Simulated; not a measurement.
A self-consistent single point of LiCrS2 (P3m1, 4 atoms in the cell) with the unnamed code.

Method of the run: LDA (PW92), default PAW files made with PBE (plane waves; the unnamed code).

The change in words: lattice scaled by 0.98; basis.ecutrho_ratio: default → 6. Reference geometry:
```yaml
crystal:
  lattice:
    - [3.48382, 0.00000, 0.00000]
    - [-1.74191, 3.01708, 0.00000]
    - [0.00000, 0.00000, 5.95347]
  atoms:
    - { symbol: Li, position: [0.00000, 0.00000, 0.50840] }
    - { symbol: Cr, position: [0.00000, 0.00000, 0.00000], spin: 3.0 }
    - { symbol: S, position: [0.66667, 0.33333, 0.77636] }
    - { symbol: S, position: [0.33333, 0.66667, 0.22364] }
```
(The spins are starting values, not results.)

Reference input (self-consistent single point, DFT, LDA (PW92), plane waves, default PAW files made with PBE): basis.ecutwfc = 420 eV; kpoints.mp_grid.grid = 8 8 4; hamiltonian.xc = lda; hamiltonian.pseudopotentials = {kind: paw} (the program's default PAW files); magnetization.spin_polarized = true; scf.occupations.method = fermi_dirac; scf.occupations.width = 0.02 eV. This run's input differs from it in these lines:

Unnamed-code input:
```diff
@@ -3,5 +3,5 @@
   lattice:
-    - [3.48381700, 0.00000000, 0.00000000]
-    - [-1.74190900, 3.01707500, 0.00000000]
-    - [0.00000000, 0.00000000, 5.95346600]
+    - [3.41414100, 0.00000000, 0.00000000]
+    - [-1.70707100, 2.95673400, 0.00000000]
+    - [0.00000000, 0.00000000, 5.83439700]
   atoms:
@@ -13,2 +13,3 @@
   ecutwfc: 420.0 eV
+  ecutrho_ratio: 6
 kpoints:
```

Log, with long lists cut:

```
SCF iter   1: F=—  HF=-5268.223510 eV  |F-HF|=—  |Δ(HF+E_count)|=         —  Δρ=3.11e-2 (↑3.11e-2 ↓2.72e-2)  dr2=1.52e0  dr2_m=1.40e-1  M=2.906 μB ∫|m|=2.960 μB  β_m=0.30  ethr=3.10e-3  ⟨swp⟩=5.1  Hψ=6230  notcnv=0
Mixer restart at iter 1: flushing history
all-band conjugate gradients solve this SCF's bands
preconditioner: auto → Kerker (q_TF=auto, 2.424 Å⁻¹)
spin=Collinear: Kerker preconditioning applied to the charge; magnetization (m = ρ↑ − ρ↓) channel mixes plain (no charge-response kernel on spin).
   [... lines left out ...]
SCF iter   9: F=—  HF=-5267.668460 eV  |F-HF|=—  |Δ(HF+E_count)|=   3.41e-8  Δρ=6.56e-6 (↑6.56e-6 ↓2.36e-6)  dr2=4.23e-8  dr2_m=5.57e-9  M=2.987 μB ∫|m|=3.113 μB  β_m=0.97  ethr=1.27e-9  ⟨swp⟩=2.0  Hψ=2000  notcnv=0  defer=67
SCF iter  10: F=-5267.668460 eV  HF=-5267.668460 eV  |F-HF|=2.11e-9  |Δ(HF+E_count)|=   2.61e-9  Δρ=1.33e-6 (↑1.33e-6 ↓7.76e-7)  dr2=2.77e-9  dr2_m=5.58e-11  M=2.987 μB ∫|m|=3.113 μB  ethr=1.46e-10  ⟨swp⟩=4.3  Hψ=4725  notcnv=0
SCF 1 converged in 10 iterations: F = -5267.668460 eV  dr2 = 2.77e-9
Magnetization: 2.9865 μB (15.9933 up, 13.0067 down)
Absolute magnetization: 3.1130 μB (∫|ρ↑−ρ↓|, with the PAW one-centre terms)
Spin contamination: 0.0457 ħ² per cell (⟨S²⟩ above its minimum at these occupations)
Per-site moments (μB) at R_I (Å): [(0.005182176971541117, 1.037801441284608), (2.5702725290942756, 0.9751040507398673), (0.0015752511203924978, 0.9751040507398673), (-0.0023028517160553473, 0.9751040507398675)]
Free energy (F): -5267.668460 eV
Internal energy: -5267.667929 eV  (E = F + TS)
E sigma→0 (E₀):  -5267.668195 eV
Entropy (-TS):   -0.000530 eV (-0.133 meV/atom)
Fermi energy:    8.831766 eV
--- Forces (eV/Å), atoms counted from 1 ---
  atom   1  Li     0.00000000    -0.00000000    -0.13841629
   [... lines left out ...]
  atom   4  S     -0.00000000     0.00000000    -0.03911831
--- Stress (GPa, compression-positive) ---
       -0.199165       0.000000       0.000000
        0.000000      -0.199165       0.000000
        0.000000       0.000000      -0.991816
  P = ⅓ Tr σ = -0.4634 GPa (-4.634 kbar)
  The stress holds the Pulay correction. Without it, at fixed plane waves, as pw.x and ABINIT print it: P = -0.5089 GPa
```

The run converged in 10 iterations. Against the reference run the free energy drops by 18.4 meV/atom, the pressure goes from -5.72 to -0.46 GPa, the largest force goes from 0.462 to 0.138 eV/Å and the size of the net moment stays at 0.75 μB/atom.

The starting cell comes from a database of computed structures (which also holds hypothetical and non-ambient phases and stackings), without a prior relaxation at this level. Its lattice was rescaled by up to half a per cent. One atom was moved a little off its site on purpose. For this run, on top of that: lattice scaled by 0.98. With one magnetic atom in the cell only a parallel order is possible. The unnamed code's pressure includes its estimate of the finite-basis (Pulay) stress.
